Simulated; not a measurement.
Band-edge transport in semiconductors and insulators: GeTe (R3m) under several functionals (unnamed code with spin-orbit coupling). The PBE cell:

```cif
data_Ge3Te3
_chemical_formula_sum 'Ge3 Te3'
_space_group_name_H-M_alt 'R3m :H'
_space_group_IT_number 160
_space_group_name_Hall 'R 3 -2"'
_cell_length_a 4.22649
_cell_length_b 4.22649
_cell_length_c 10.94114
_cell_angle_alpha 90.000
_cell_angle_beta 90.000
_cell_angle_gamma 120.000
loop_
_atom_site_label
_atom_site_type_symbol
_atom_site_symmetry_multiplicity
_atom_site_Wyckoff_symbol
_atom_site_fract_x
_atom_site_fract_y
_atom_site_fract_z
_atom_site_occupancy
Ge1 Ge 3 a 0.00000 0.00000 0.00561 1
Te1 Te 3 a 0.00000 0.00000 0.47338 1
```
(The calculation used a cell of 2 atoms; values per cell refer to that cell.)

```tsv
Functional	cell relaxed with	volume (Å³/atom)	band gap	electron conductivity mass	hole conductivity mass	Seebeck coefficient, n-type 1e19 cm⁻³
PBE	PBE	28.21	0.42 eV	0.195 mₑ	0.20 mₑ	-251 μV/K
PBEsol	PBEsol	26.24	0.28 eV	0.142 mₑ	0.158 mₑ	-252 μV/K
r2SCAN	r2SCAN	28.02	___	___	___	___
```

Task: Given the cheaper levels, estimate the r2SCAN row.

Result: 
- r2SCAN, band gap: 0.47 eV
- r2SCAN, electron conductivity mass: 0.198 mₑ
- r2SCAN, hole conductivity mass: 0.22 mₑ
- r2SCAN, Seebeck coefficient, n-type 1e19 cm⁻³: -250 μV/K

For the band gap, PBE gives 0.42 eV and r2SCAN 0.47 eV: PBE lies 10 % below.

The PBE and r2SCAN rows stand on cells whose volumes differ by 0.7 %, so the difference holds the effect of the cell as well as that of the functional.

Masses are for dilute carriers at 300 K, harmonic means over directions unless an axis is named. Seebeck coefficients are for the stated density at 300 K, with one relaxation time for all states and whether or not that doping can be reached.
